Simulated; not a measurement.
Starting structure for a constructed model of the (100) surface of fcc Cu, a layer of Al in place of the third plane (bottom of the slab: a bare face, its two planes held).

```yaml
crystal:
  lattice:
    - [2.56680, 0.00000, 0.00000]
    - [0.00000, 2.56680, 0.00000]
    - [0.00000, 0.00000, 25.00000]
  atoms:
    - { symbol: Cu, position: [0.50000, 0.50000, 0.32114] }
    - { symbol: Cu, position: [0.00000, 0.00000, 0.39374] }
    - { symbol: Cu, position: [0.50000, 0.50000, 0.46634] }
    - { symbol: Al, position: [0.00000, 0.00000, 0.53630] }
    - { symbol: Cu, position: [0.50000, 0.50000, 0.60626] }
    - { symbol: Cu, position: [0.00000, 0.00000, 0.67886] }
```

Computed with PBE (plane waves to 420 eV, PAW).

Model: 6-atom slab, 8.9 Å thick at the start (thin: gaps and levels are the slab's own), 15x15x1 mesh, Fermi-Dirac 0.1 eV, dipole correction, 2 atoms held, the rest relaxed; start symmetry kept, larger cells not searched; no spin, no spin-orbit, no U. Held atoms (counted from 1): 1, 2.

Question: Which atoms move most when this structure relaxes, how far, and what energy is gained?

Answer: the energy falls by 0.066 eV. In PBE it lies 0.07 eV a 1x1 cell over the lowest computed structure of the same composition (a layer of Al in place of the second plane). Moves over a fifth of the largest (Å, atoms counted from 1):

```json
[
 {"atom": "Cu5", "Δx": "0.00", "Δy": "0.00", "Δz": "0.27"},
 {"atom": "Cu6", "Δx": "0.00", "Δy": "0.00", "Δz": "0.25"},
 {"atom": "Al4", "Δx": "0.00", "Δy": "0.00", "Δz": "0.15"}
]
```

Path of the relaxation:

```tsv
step	E − E_final (eV)	largest force component (eV/Å)
1	0.066	0.612
2	0.023	0.361
3	0.000	0.035
4	0.000	0.002
```
